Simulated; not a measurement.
This input is the reference run, BeSe in the zinc blende structure (space group F-43m, No. 216), computed with PBEsol (PAW; 420 eV plane waves; no spin-orbit coupling), earlier PAW set:

Input:
```yaml
crystal:
  lattice:
    - [0, 2.5643871535, 2.5643871535]
    - [2.5643871535, 0, 2.5643871535]
    - [2.5643871535, 2.5643871535, 0]
  atoms:
    - { symbol: Se, position: [0.75, 0.75, 0.75] }
    - { symbol: Be, position: [0, 0, 0] }
basis: { ecutwfc: 420, ecutrho_ratio: 4, xc_grid: 2, fft_grid_basis: typed }
kpoints: { mp_grid: { grid: [11, 11, 11] } }
hamiltonian:
  xc: pbesol
  dispersion: none
  pseudopotentials: { paw: { folder: ./paw }, kind: paw }
scf: { occupations: { method: fermi_dirac, width: 0.05 }, convergence: { dr2_threshold: 0.0000000002 } }
output: { forces: true, stress: true }
checkpoint: { write: state.ck, write_every: 1000 }
```

Problem. Write the input for this change: compressive biaxial strain of 3.08 % in the plane normal to [001], as in epitaxy on a mismatched substrate; the out-of-plane cell vector and the atoms relax.

Solution. 
Input:
```yaml
crystal:
  lattice:
    - [3.514892086, 0, 0]
    - [0, 3.514892086, 0]
    - [1.757446043, -1.757446043, 2.6038787157]
  atoms:
    - { symbol: Se, position: [0.25, 0.25, 0.5] }
    - { symbol: Be, position: [0, 0, 0] }
basis: { ecutwfc: 420, ecutrho_ratio: 4, xc_grid: 2, fft_grid_basis: typed }
kpoints: { mp_grid: { grid: [11, 11, 11] } }
hamiltonian:
  xc: pbesol
  dispersion: none
  pseudopotentials: { paw: { folder: ./paw }, kind: paw }
scf: { occupations: { method: fermi_dirac, width: 0.05 } }
relax: { f_tol: 0.005, max_steps: 50, cell: { stress_tol: 0.01, fix: [a, b, gamma] } }
output: { forces: true, stress: true }
checkpoint: { write: state.ck, write_every: 1000 }
```
This is the input that was run; other choices of cell and start would serve too.

No phonon test of stability was made.
